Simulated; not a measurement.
Take PbTiO$_{3}$ in the cubic perovskite structure (space group Pm-3m, No. 221; a = 3.936 Å) as the base.

Structures relaxed with r2SCAN/PAW, without spin-orbit coupling, earlier PAW set.

Base:

Simulated powder pattern, Mo Kα, λ = 0.71073 Å (kinematic, ideal powder, no thermal factors, no anomalous dispersion; the 14 strongest lines at most, above 2 %, up to 2θ = 40°):

```json
[
 {"2θ (°)": "10.36", "I/Imax (%)": "38", "hkl": "(100)"},
 {"2θ (°)": "14.67", "I/Imax (%)": "100", "hkl": "(110)"},
 {"2θ (°)": "18.00", "I/Imax (%)": "31", "hkl": "(111)"},
 {"2θ (°)": "20.81", "I/Imax (%)": "32", "hkl": "(200)"},
 {"2θ (°)": "23.30", "I/Imax (%)": "23", "hkl": "(210)"},
 {"2θ (°)": "25.56", "I/Imax (%)": "46", "hkl": "(211)"},
 {"2θ (°)": "29.59", "I/Imax (%)": "22", "hkl": "(220)"},
 {"2θ (°)": "31.43", "I/Imax (%)": "13", "hkl": "(221)"},
 {"2θ (°)": "33.18", "I/Imax (%)": "21", "hkl": "(310)"},
 {"2θ (°)": "34.85", "I/Imax (%)": "13", "hkl": "(311)"},
 {"2θ (°)": "36.46", "I/Imax (%)": "7.3", "hkl": "(222)"},
 {"2θ (°)": "38.00", "I/Imax (%)": "6.1", "hkl": "(320)"},
 {"2θ (°)": "39.49", "I/Imax (%)": "24", "hkl": "(321)"}
]
```

The change: the cell is scaled by 1.0043 in all directions, atoms relaxed at fixed cell.

**Question.** Predict the new powder pattern.

**Answer.** 
Simulated powder pattern, Mo Kα, λ = 0.71073 Å (kinematic, ideal powder, no thermal factors, no anomalous dispersion; the 14 strongest lines at most, above 2 %, up to 2θ = 40°):

```csv
2θ (°),I/Imax (%),hkl
10.32,38,(100)
14.61,100,(110)
17.92,31,(111)
20.72,32,(200)
23.20,23,(210)
25.45,46,(211)
29.46,22,(220)
31.30,13,(221)
33.04,21,(310)
34.70,13,(311)
36.29,7.4,(222)
37.83,6.1,(320)
39.32,24,(321)
```

The indices refer to the base's conventional cell; one index is shown for lines that coincide.

The cells carry an imposed strain or load. Whether these cells are dynamically stable was not tested. All final runs are without spin polarisation. Many cubic perovskites are stable only at high temperature; tilts and polar distortions were not tested. This is not the structure that PbTiO3 has at room temperature and ambient pressure.
